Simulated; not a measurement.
Base system: Al in the fcc (Cu type) structure (space group Fm-3m, No. 225; a = 4.041 Å; relaxed with 0.1 eV smearing). Axes: x, y, z lie along the cube axes.

The values are results of PBE, PAW, 420 eV (no SOC), earlier PAW set, not measurements.

The change: compressive biaxial strain of 3.45 % in the plane normal to [110], as in epitaxy on a mismatched substrate; the out-of-plane cell vector and the atoms relax.

What does the calculation give for the out-of-plane strain after the change?

The out-of-plane strain comes out as +4.08 %.

No phonon test of stability was made.
